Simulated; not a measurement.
Wall time of one geometry of anthracene (C14H10) on 1 x GB200 with 34 host threads. Gaussian bases, the program's default integral fits (for RI-MP2, def2-universal-jkfit and cc-pVTZ-RIFIT), frozen cores in RI-MP2 and CCSD(T), an otherwise idle machine; small jobs can leave threads idle. Runs that failed, didn't converge or took under half a second are not listed.

```
level/basis         basis functions          asked for    time
------------------  ---------------  -----------------  ------
RI-MP2/cc-pVTZ                  560             energy  0.97 s
PBE/def2-TZVPD                  608  energy and forces   1.6 s
PBE0/def2-TZVPD                 608  energy and forces   1.6 s
r2SCAN/def2-TZVPD               608  energy and forces   1.8 s
CCSD(T)/cc-pVDZ                 246             energy   2.4 s
wB97M-V/def2-TZVPD              608  energy and forces   2.5 s
CCSD(T)/cc-pVTZ                 560             energy    24 s
```
